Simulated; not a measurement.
# In2HgTe4: transverse stress against strain

In2HgTe4 (I-4, 34.406 Å³/atom and stress up to 0.01 GPa in the relaxed cell, c along z) under a strain ε along c (axis z), the other axes held. PBEsol in a plane-wave DFT program (PAW, default set), 420 eV, 8×8×8 Γ-centred mesh, Fermi-Dirac smearing 0.05 eV; ions are relaxed, or left where forces stay under 0.02 eV/Å, within the symmetry of each cell. Stress is positive for a compressed cell.

Here s stands for strain and y for stress xx.

| strain (%) | stress xx (GPa) |
|---|---|
| -2.25 | ? |
| -1.50 | 0.34 |
| -0.75 | 0.16 |
| 0.00 | 0.00 |
| 0.75 | -0.16 |
| 1.50 | -0.30 |

Task: Using a straight line, estimate the missing y at s = -2.25 from the other rows, showing the fit.

Result: Means: s 0, y 0.008. About the means, the sum of products is -1.2000 and the sum of squares of s is 5.6250; the slope is their ratio. Least squares gives y = 0.008 - 0.2133·s. Residuals (row less fit): 0.012, -0.008, -0.008, -0.008, 0.012; standard error 0.013 (degrees of freedom: 3). The slope gives the elastic constant C13 = 21.3 ± 0.5 GPa (± standard error of the fit, which holds the terms cut off). At the withheld row, y = 0.008 - 0.2133 × (-2.25) = 0.488 GPa. The calculation gives 0.52 GPa, 0.032 GPa above the prediction (3.9 % of the range of y in the table). The row lies outside the fitted rows, so this is an extrapolation. From the scatter of the fitted rows alone, a prediction at this place has a standard error of 0.018 GPa, so the miss is 1.8 times that.

A polynomial of degree 2 through the 7 other runs of the series gives 0.52 there, so most of the miss is curvature that the fit leaves out. The start is a measured cell from the literature; how it stands against other phases or cation orders wasn't checked. Spin-orbit coupling is left out, which can shift these values for the heavy elements here. Rows are the converged runs of the series near zero and its far end; series whose fitted rows scatter by over a few per cent of the range, as at a crossing or softening among them, aren't shown in this form, nor equations of state whose B0' disagrees with the runs' pressures. Most that stay on the fit to the last digits aren't either.
